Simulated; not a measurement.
## A computed series for GaSe: stacking variants

Take GaSe in the beta-GaS type structure (space group P6_3/mmc, No. 194; a = 3.705 Å, c = 15.508 Å) as the base.

Each stacking is fully relaxed; shifts [u, v] are in units of the layer's in-plane vectors (at 120° in hexagonal layers), while a₁, a₂ are such vectors taken at 60°.

Level of theory: PBEsol-D3(BJ), scalar-relativistic without spin-orbit coupling.

Notes on the quantities. gap character: in this cell's own zone, which can be folded; energy relative to the base: σ→0.

```csv
variant,gap character,band gap,energy relative to the base,gap between layers,density
base,"indirect, Γ → M",0.82 eV,0 meV/atom,–,5.36 g/cm³
"two layers a cell, second shifted by (a₁+a₂)/3, start P-6m2","indirect, Γ → k = (0, -1/2, 1/3) in the run's primitive reciprocal basis",0.81 eV,-1 meV/atom,2.94 Å,5.38 g/cm³
"one layer a cell, next layer shifted by (a₁+a₂)/3, start R3m","indirect, T → F",0.77 eV,-1 meV/atom,2.94 Å,5.38 g/cm³
"one layer a cell, next layer shifted by [0, 0], start P-6m2","indirect, H–A (87 % along) → A",1.35 eV,+27 meV/atom,3.62 Å,4.96 g/cm³
"two layers a cell, second turned by 180° and shifted by (a₁+a₂)/3, start P6_3/mmc","indirect, Γ–M (12 % along) → Γ",1.35 eV,+27 meV/atom,3.61 Å,4.97 g/cm³
"two layers a cell, second turned by 180° and shifted by [0, 0], start P6_3/mmc","indirect, Γ → M",0.82 eV,0 meV/atom,2.98 Å,5.36 g/cm³
"two layers a cell, second turned by 180° and shifted by 2(a₁+a₂)/3, start P6_3/mmc",direct at Γ,0.72 eV,-1 meV/atom,2.89 Å,5.40 g/cm³
```

Relaxations keep the symmetry of their start, so a distortion to a lower symmetry or another phase is not found. Labels are those of the standard path for the cell's own space group.
